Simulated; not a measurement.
System: interstitial K in rutile TiO2 (charge state +1). All values below come from PBE, PAW (plane waves to 420 eV).

Settings: 72 host sites, the relaxed PBE lattice, one k-point at (0.250, 0.250, 0.250), smearing 0.01 eV, spin-restricted, no image-charge correction. No zero-point or tunnelling terms. The charge state is imposed; whether it is stable for some Fermi level was not computed. Sites that were not tried may lie lower.

Barriers: single points on a 2×2×2 k-point mesh shifted by half a step at the bands' geometries.

A. several atoms move together, Ti the farthest (at the start this host Ti is displaced from its lattice site into the open channel, so the start is not a simple K interstitial; the hop brings the Ti back); the atom moves 1.65 Å along (0.01, -0.35, 0.05) of the unit cell; the moving atom starts with neighbours O at 1.83, O at 1.84, O at 1.88, O at 1.90, O at 2.18, O at 2.36 Å and ends with O at 1.81, O at 1.85, O at 1.91, O at 1.99, O at 2.26, O at 2.30 Å; saddle order inconclusive.
B. several atoms move together, K the farthest; the atom moves 1.44 Å along (0.00, 0.00, 0.48) of the unit cell; the moving atom starts with neighbours 4 O at 2.24, 2 O at 2.68, O at 2.70, O at 2.71; Ti at 2.81, 3 Ti at 2.82 Å and ends with 4 O at 2.24, 2 O at 2.68, 2 O at 2.70; 2 Ti at 2.81, 2 Ti at 2.82 Å; the start lies 1.12 eV above the lowest site run; saddle order inconclusive, on a symmetry element.

A band can be held on a symmetry element, so unchecked saddle points there may be too high.

**Question.** Order them by forward barrier (lowest first) at the level PBE, PAW.

**Answer.** B (0.24 eV), A (1.46 eV)
